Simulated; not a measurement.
# PbSe: energy against volume

PbSe (rock salt, Fm-3m, 27.555 Å³/atom and stress up to 0.01 GPa in the relaxed cell, cube axes along x, y and z) under an equal strain ε along all three axes. LDA in a plane-wave DFT program (PAW, default set), 420 eV, 10×10×10 Γ-centred mesh, Fermi-Dirac smearing 0.05 eV; ions are relaxed, or left where forces stay under 0.02 eV/Å, within the symmetry of each cell.

Here V stands for volume and E for E less E0.

```
volume (Å³/atom)  E less E0 (meV/atom)  pressure (GPa)
----------------  --------------------  --------------
25.149                               ?               ?
25.935                           19.10            4.00
26.334                           10.56            2.89
26.737                            4.62            1.86
27.144                            1.15            0.90
27.555                            0.00            0.00
27.970                            1.08           -0.84
28.390                            4.29           -1.62
28.814                            9.52           -2.35
29.242                           16.69           -3.02
```

Fit E of the 9 rows that show it with the third-order Birch-Murnaghan form, a cubic in V^(-2/3). With u = V^(-2/3) - 0.1097, the rows have u = 0.0044325, 0.0032767, 0.0021386, 0.0010178, -0.0000859, -0.0011729, -0.0022459, -0.0033026, -0.0043434. Least squares gives E = 0.005 + 170.2·u + 928282·u² + 1121971·u³. Residuals (row less fit): 0.005, -0.009, -0.006, 0.009, 0.003, -0.001, -0.002, -0.007, 0.004; standard error 0.008 (degrees of freedom: 5). Its minimum lies at u = -0.0000917, so V0 = (0.1096083)^(-3/2) = 27.56. There d²E/du² = 1856000 and d³E/du³ = 6732000, so B0 = (4/9) × 27.56^(-7/3) × 1856000 × 0.160218 = 57.6 GPa (the last factor turns the table's units into GPa).

Q: What does the fit predict for E at V = 25.149, and how far is the calculated value from it?

A: u = 0.0067983, so E = 0.005 + 170.2 × 0.0067983 + 928282 × 0.0067983² + 1121971 × 0.0067983³ = 44.417 meV/atom. The calculation gives 44.57 meV/atom, 0.153 meV/atom above the prediction (0.3 % of the range of E in the table). The row lies outside the fitted rows, so this is an extrapolation. From the scatter of the fitted rows alone, a prediction at this place has a standard error of 0.037 meV/atom, so the miss is 4.1 times that.

This level leaves no gap over 0.05 eV at strain -0.50, 0.00 %. Spin-orbit coupling is left out, which can shift these values for the heavy elements here. Other structures, which can take over under pressure, weren't tried. The same form fitted to the pressure column gives B0' = 4.3. Rows are the converged runs of the series near zero and its far end; series whose fitted rows scatter by over a few per cent of the range, as at a crossing or softening among them, aren't shown in this form.
